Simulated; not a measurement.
Start of a relaxation of a bare Pt wire along [100], 13 atoms a period:

```xyz
13
Lattice="19.0000 0.0000 0.0000 0.0000 19.0000 0.0000 0.0000 0.0000 3.9700" Properties=species:S:1:pos:R:3 pbc="T T T"
Pt     5.5300     9.5000     0.0000
Pt     7.5150     7.5150     0.0000
Pt     7.5150     9.5000     1.9850
Pt     7.5150    11.4850     0.0000
Pt     9.5000     5.5300     0.0000
Pt     9.5000     7.5150     1.9850
Pt     9.5000     9.5000     0.0000
Pt     9.5000    11.4850     1.9850
Pt     9.5000    13.4700     0.0000
Pt    11.4850     7.5150     0.0000
Pt    11.4850     9.5000     1.9850
Pt    11.4850    11.4850     0.0000
Pt    13.4700     9.5000     0.0000
```

All values below come from PBE (plane waves to 420 eV, PAW). Mesh 1×1×16. No spin polarisation, so a magnetic state wasn't tested. Isolated but for its images some 11 Å away. An idealised model, cut from the bulk lattice. Values not marked SOC lack spin–orbit coupling. Fermi–Dirac width 0.05 eV. Atoms and the period are free.

**Question.** What does it relax into, and how much energy is released?

**Answer.** The free energy falls by 1.907 eV a period.

```xyz
13
Lattice="19.0000 0.0000 0.0000 0.0000 19.0000 0.0000 0.0000 0.0000 4.0373" Properties=species:S:1:pos:R:3 pbc="T T T"
Pt     5.8240     9.5000     0.0000
Pt     7.6168     7.6168     0.0000
Pt     7.4607     9.5000     2.0186
Pt     7.6168    11.3832     0.0000
Pt     9.5000     5.8240     0.0000
Pt     9.5000     7.4607     2.0186
Pt     9.5000     9.5000     0.0000
Pt     9.5000    11.5393     2.0186
Pt     9.5000    13.1760     0.0000
Pt    11.3832     7.6168     0.0000
Pt    11.5393     9.5000     2.0186
Pt    11.3832    11.3832     0.0000
Pt    13.1760     9.5000     0.0000
```
